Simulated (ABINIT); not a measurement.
**ABINIT run on MgBi4O8 (P1, 13 atoms in the cell): self-consistent single point**

Computed with LDA (PW92), norm-conserving pseudopotentials (PseudoDojo nc-sr-04 LDA standard) (plane waves; ABINIT).

Input as run:

```
# Mg(BiO2)4, PseudoDojo nc-sr-04 LDA standard
pp_dirpath "./"
pseudos "Mg.upf, Bi.upf, O.upf"
acell 11.2386056645 12.0850738415 12.9956743632
rprim
         1.0000000000    0.0000000000    0.0000000000
        -0.4550227861    0.8904797943    0.0000000000
        -0.0024469920   -0.3650249570    0.9309945182
natom 13
ntypat 3
znucl 12 83 8
typat 1 2 2 2 2 3 3 3 3 3 3 3 3
xcart
         1.5405924142    3.1104327171    5.6647712131
         4.5284617249   -0.5632487851    2.5459394120
        -1.4593061138    3.9970341391    4.2329884125
         1.4990264781    1.8113577598    1.7278967144
        -1.4310370346    3.0928388440    0.0593508320
         2.3759802952    3.0904141404    3.6648338458
         3.7628539281    1.1530341463    1.0030098536
        -0.4556325532    2.2603648421    5.4984992490
         2.5474347065    4.1003805747    0.5330690694
         0.2104830756   -1.0533191737    6.0718398107
        -0.3137842409    3.3843615263    1.9685652986
         3.5780665294   -0.4513486096    4.7296914920
         0.6351147885    0.1712959018    3.0322705014
      Angstrom
ecut 42
occopt 3
tsmear 0.00183747
nband 73
kptopt 1
ngkpt 3 3 2
nshiftk 1
shiftk 0 0 0
nstep 100
tolvrs 1.0e-10
prtwf 0
prtden 0
prtvol 1
enunit 2
```

Output, abridged:

```
 Symmetries : space group P1 (#  1); Bravais aP (primitive triclinic)

 -outvars: echo values of preprocessed input variables --------
            acell      1.1238605664E+01  1.2085073841E+01  1.2995674363E+01 Bohr
             ecut      4.20000000E+01 Hartree
           enunit           2
              ixc       -1012
         kptrlatt        3    0    0      0    3    0      0    0    2
          kptrlen      2.59913487E+01
            natom          13
            nband          73
            ngfft          72      72      80
             nkpt          10
            nstep         100
             nsym           1
           ntypat           3
           occopt           3
            rprim      1.0000000000E+00  0.0000000000E+00  0.0000000000E+00
                      -4.5502278610E-01  8.9047979430E-01  0.0000000000E+00
                      -2.4469920000E-03 -3.6502495700E-01  9.3099451820E-01
          spgroup           1
           tolvrs      1.00000000E-10
           tsmear      1.83747000E-03 Hartree
            typat      1  2  2  2  2  3  3  3  3  3  3  3  3
             xred      7.1963000314E-01  9.3621000413E-01  8.8478000390E-01
                       7.9994000350E-01  7.6380000342E-02  3.9765000177E-01
                       2.4252000105E-01  9.9332000439E-01  6.6115000293E-01
                       4.6666000204E-01  4.3704000193E-01  2.6988000119E-01
                       2.7140000116E-02  5.4719000241E-01  9.2700000394E-03
                       7.9012000345E-01  7.9500000351E-01  5.7241000253E-01
                       7.6601000336E-01  2.7153000120E-01  1.5666000070E-01
                       3.0526000133E-01  7.7549000343E-01  8.5881000379E-01
                       7.9884000349E-01  7.5673000333E-01  8.3260000371E-02
                       1.5212000066E-01  2.3308000105E-01  9.4836000420E-01
                       3.0521000133E-01  7.2983000322E-01  3.0747000136E-01
   [... lines left out ...]
                       2.2500000099E-01  2.3885000106E-01  4.7361000209E-01
            znucl       12.00000   83.00000    8.00000

== DATASET  1 ==================================================================

 Real(R)+Recip(G) space primitive vectors, cartesian coordinates (Bohr,Bohr^-1):
 R(1)= 11.2386057  0.0000000  0.0000000  G(1)=  0.0889790  0.0454670  0.0180606
 R(2)= -5.4989840 10.7615141  0.0000000  G(2)=  0.0000000  0.0929237  0.0364336
 R(3)= -0.0318003 -4.7437455 12.0989016  G(3)=  0.0000000  0.0000000  0.0826521
 Unit cell volume ucvol=  1.4632946E+03 bohr^3
 Angles (23,13,12)=  1.08900999E+02  9.01402025E+01  1.17066400E+02 degrees

 getcut: wavevector=  0.0000  0.0000  0.0000  ngfft=  72  72  80
         ecut(hartree)=     42.000   => boxcut(ratio)=   2.04237

12 -1012 1 -1 1510                            pspcod,pspxc,lmax,lloc,mmax
     nproj     2     2     0     0

12 -1012 3 -1 1456                            pspcod,pspxc,lmax,lloc,mmax
     nproj     2     2     2     2

12 -1012 2 -1 926                             pspcod,pspxc,lmax,lloc,mmax
     nproj     2     2     1     0

   2.72616853E+04                                ecore*ucvol(ha*bohr**3)

_setup2: Arith. and geom. avg. npw (full set) are   19020.056   19020.050
--- !BeginCycle
solver: {iscf: 7, nstep: 100, nline: 4, wfoptalg: 0, }
tolerances: {tolvrs: 1.00E-10, }
...

     iter   Etot(hartree)      deltaE(h)  residm     vres2
 ETOT  1  -516.47803126269    -5.165E+02 1.220E-01 6.012E+03
 ETOT  2  -515.87176405602     6.063E-01 3.402E-02 9.292E+03
 ETOT  3  -517.87973227646    -2.008E+00 1.257E-02 5.991E+02
 ETOT  4  -517.94905355971    -6.932E-02 1.384E-02 1.693E+02
 ETOT  5  -517.96640885035    -1.736E-02 3.756E-03 1.239E+01
 ETOT  6  -517.96745543588    -1.047E-03 1.481E-03 4.540E+00
   [... 16 lines left out ...]
 ETOT 23  -517.96798423513     0.000E+00 1.797E-10 2.333E-09
 ETOT 24  -517.96798423513    -4.775E-12 1.487E-10 5.342E-10
 ETOT 25  -517.96798423514    -3.070E-12 4.531E-11 2.750E-10
 ETOT 26  -517.96798423513     6.708E-12 3.762E-11 2.917E-10
 ETOT 27  -517.96798423512     3.638E-12 1.145E-11 3.115E-11
 At SCF step   27       vres2   =  3.12E-11 < tolvrs=  1.00E-10 =>converged.

 Cartesian components of stress tensor (hartree/bohr^3)
  sigma(1 1)=  4.81350194E-04  sigma(3 2)= -2.60244681E-05
  sigma(2 2)=  4.49752343E-04  sigma(3 1)=  5.55569523E-07
  sigma(3 3)=  4.66635660E-04  sigma(2 1)=  8.63437150E-06

 ----iterations are completed or convergence reached----

 reduced coordinates (array xred) for   13 atoms
       0.719630003137      0.936210004132      0.884780003905
       0.799940003500      0.076380000342      0.397650001766
       0.242520001050      0.993320004395      0.661150002930
       0.466660002036      0.437040001933      0.269880001187
       0.027140000116      0.547190002409      0.009270000039
       0.790120003450      0.795000003511      0.572410002526
       0.766010003355      0.271530001196      0.156660000696
       0.305260001325      0.775490003429      0.858810003792
       0.798840003487      0.756730003327      0.083260000371
       0.152120000664      0.233080001047      0.948360004195
       0.305210001331      0.729830003216      0.307470001358
       0.724280003171      0.246380001106      0.738730003267
       0.225000000991      0.238850001064      0.473610002089
 cartesian forces (eV/Angstrom) at end:
    1     -0.00798701231187     0.06580896434897     0.05907454310496
    2      0.65804368996258    -0.20750672320530     0.10878736315452
    3     -0.41039626684606     0.14563336316297     0.27376360575710
    4     -0.29182410219123     0.04559807048669     0.14670740533073
    5      0.01239069770602    -0.09316905336562    -0.02240472877813
    6      0.05385477350056     0.52536394029961    -0.12839381341529
    7      0.00556159576297     0.15195391084707    -0.02801714490015
    8     -0.41514551476301    -0.00858961582764     0.08710046096981
    9      0.21238214216462    -0.13953403207499     0.24325077277555
   10      0.02610257233700     0.05435042198813    -0.10430329865214
   11      0.14977122844345    -0.17043052988289    -0.30669280759778
   12      0.28355984344913    -0.12981575308416     0.01655441181292
   [... lines left out ...]
 Fermi (or HOMO) energy (hartree) =   0.11450   Average Vxc (hartree)=  -0.39036
 Fermi (or HOMO) energy (eV) =   3.11564   Average Vxc (eV)= -10.62213
   [... lines left out ...]
  -7.53068   -7.06287   -6.62502   -4.82095   -1.74335   -1.45947   -1.17613   -1.07755
  -0.91254   -0.43139   -0.32805   -0.09606    0.06041    0.31499    0.72804    0.79762
   1.03273    1.09633    1.16730    1.24423    1.49163    1.66607    1.79284    1.83345
   1.91479    2.36376    2.62709    3.87211    5.31649    6.74032    6.94774    7.10761
   7.64840    7.73097    7.82378    8.19121    8.88316    9.07877    9.40070    9.67010
  10.35662
 prteigrs : prtvol=0 or 1, do not print more k-points.

--- !EnergyTerms
comment             : Components of total free energy in Hartree
kinetic             :  2.77831973029728E+02
hartree             :  1.27173441938415E+02
xc                  : -1.24907862816217E+02
Ewald energy        : -3.30952634255577E+02
psp_core            :  1.86303470342206E+01
local_psp           : -3.85241714743809E+02
non_local_psp       : -1.00501421833038E+02
internal            : -5.17967871646278E+02
'-kT*entropy'       : -1.12588846705691E-04
total_energy        : -5.17967984235125E+02
total_energy_eV     : -1.40946256462124E+04
band_energy         : -5.04029280740709E+01
...

-Cartesian components of stress tensor (GPa)         [Pressure= -1.3708E+01 GPa]
- sigma(1 1)=  1.41618093E+01  sigma(3 2)= -7.65666158E-01
- sigma(2 2)=  1.32321686E+01  sigma(3 1)=  1.63454169E-02
- sigma(3 3)=  1.37288928E+01  sigma(2 1)=  2.54031937E-01

 Calculation completed.
```

The run converged in 27 iterations.

The starting cell comes from a database of computed structures (which also holds hypothetical and non-ambient phases and stackings), without a prior relaxation at this level. Its lattice was rescaled by a random factor within 2.5 % of one. With a pressure of about -14 GPa the cell is away from its equilibrium volume at this level.

Cost on one core of a shared machine: roughly 50 min.
